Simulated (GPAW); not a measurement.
Worked example: self-consistent single point of TaN (Fm-3m, 2 atoms in the cell) in GPAW.

Method: LDA (Perdew-Wang 92), GPAW PAW datasets LDA (gpaw-data 1.0.1) (plane waves; GPAW).

```
TaN
1.0
    0.00000     2.21132     2.21132
    2.21132     0.00000     2.21132
    2.21132     2.21132     0.00000
Ta N
1 1
Direct
  0.50000   0.50000   0.50000
  0.00000   0.00000   0.00000
```

Reference input (self-consistent single point, DFT PBE, plane waves, GPAW PAW datasets PBE (gpaw-data 1.0.1)): mode = pw; ecut = 900 eV; xc = PBE; kpts = 9 9 9; mesh shift (steps) = 0 0 0; occupations.name = methfessel-paxton; occupations.width = 0.2 eV; occupations.order = 0; nbands = -6; convergence.forces = 0.001 eV/Å; symmetry.symmorphic = false; symmetry.tolerance = 0.0005. This run's input differs from it in these lines:

```diff
@@ -13,3 +13,3 @@
 calc = GPAW(mode=PW(900),
-            xc='PBE',
+            xc='LDA',
             kpts=(9, 9, 9),
```

Its files differ too (potentials: GPAW PAW datasets LDA (gpaw-data 1.0.1)).

Log, with long lists cut:

```
     iter     time        total  log10-change:
                         energy   eigst   dens  force
iter:   1 --:--:--   -23.991214
iter:   2 --:--:--   -23.519553   -0.98  -1.01
iter:   3 --:--:--   -22.400961   -1.19  -1.08
iter:   4 --:--:--   -22.353345   -1.83  -1.46
iter:   5 --:--:--   -22.365980   -2.04  -1.61
iter:   6 --:--:--   -22.360112   -2.72  -2.09
iter:   7 --:--:--   -22.355088   -3.27  -2.37
iter:   8 --:--:--   -22.353083c  -3.48  -2.61
iter:   9 --:--:--   -22.353068c  -4.59  -3.33
iter:  10 --:--:--   -22.353049c  -5.84  -3.48
iter:  11 --:--:--   -22.353051c  -6.89  -4.17c
iter:  12 --:--:--   -22.353052c  -6.90  -4.49c
iter:  13 --:--:--   -22.353052c  -8.21c -4.58c
iter:  14 --:--:--   -22.353051c  -9.22c -4.64c -25.69c
Converged after 14 iterations.

Dipole moment: (-0.000000, -0.000000, -0.000000) |e|*Ang

Energy contributions relative to reference atoms: (reference = -425393.194025)

Kinetic:        +10.805077
Potential:      -11.978819
External:        +0.000000
XC:             -21.033522
Entropy (-ST):   -0.018666
Local:           -0.136455
SIC:             +0.000000
--------------------------
Free energy:    -22.362385
Extrapolated:   -22.353051

Showing only first 2 kpts
 Kpt  Band  Eigenvalues  Occupancy
  0     7     11.12927    2.00000
  0     8     12.81168    2.00000
  0     9     12.81168    2.00000
  0    10     12.81168    2.00000

  1     7     10.55317    2.00000
  1     8     12.26589    2.00000
  1     9     13.98768    2.00000
  1    10     13.98768    2.00000

Fermi level: 14.75765

No gap
No difference between direct/indirect transitions
Energy (eV): -22.353051

Forces in eV/Ang:
  0 Ta    0.00000   -0.00000   -0.00000
  1 N     0.00000    0.00000    0.00000

Stress tensor:
     0.114503     0.000000     0.000000
     0.000000     0.114503    -0.000000
     0.000000    -0.000000     0.114503
Stress (GPa, Voigt): [18.3454 18.3454 18.3454 -0.      0.      0.    ]
```

The run converged in 14 iterations. GPAW prints stress with tension positive. 

At such cutoffs GPAW's stress carries a finite-basis (Pulay) error, which enters relaxed cells too; its log prints stress with tension positive.

The starting cell comes from a database of computed structures (which also holds hypothetical and non-ambient phases and stackings), without a prior relaxation at this level. Spin polarisation is off.
